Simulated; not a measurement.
Start from a 12-atom supercell of MoS$_{2}$ in the 2H-MoS2 type structure (space group P6_3/mmc, No. 194; a = 3.149 Å, c = 12.091 Å; layered, stacked along the Cartesian z axis) at its relaxed geometry.

Level of theory: DFT with PBE-D3(BJ), PAW potentials and a 420 eV plane-wave cutoff, no spin-orbit coupling, earlier PAW set.

One neutral defect a cell, atoms relaxed at fixed cell.

One change was made to it. Results:

| quantity | base | after |
|---|---|---|
| largest displacement of a host atom from its site in the perfect cell | – | 1.04 Å |
| pressure | 0.0 GPa | 8.7 GPa |

Which change produced these results?
A. Se on a S site
B. S interstitial (started 2.16 Å from the nearest host atom)
C. Mo on a S site (antisite), symmetric start

B, S interstitial (started 2.16 Å from the nearest host atom). For comparison, the largest displacement of a host atom from its site in the perfect cell in the other runs: Se on a S site gives 0.07 Å; Mo on a S site (antisite), symmetric start gives 0.63 Å. With the interstitial in the gap between the layers, whole layers slid past each other in this small cell, so its large displacement is mostly a change of stacking and not a local distortion.

Pristine MoS$_{2}$ is non-magnetic; other magnetic states of the defect cells were not ruled out. The cell is small, so the values are those of an ordered compound at a high defect concentration; dilute-limit values will differ. A case with no gap was solved on a k-mesh chosen for an insulator, which is coarse for it. Defects with a symmetric start kept the site's symmetry and may sit on a saddle; the others started slightly shaken. Seeded moments were not kept for S interstitial (started 2.16 Å from the nearest host atom), Se on a S site and Mo on a S site (antisite). The D3 term's C6 switches between coordination references near this geometry, which can add small steps to energies.
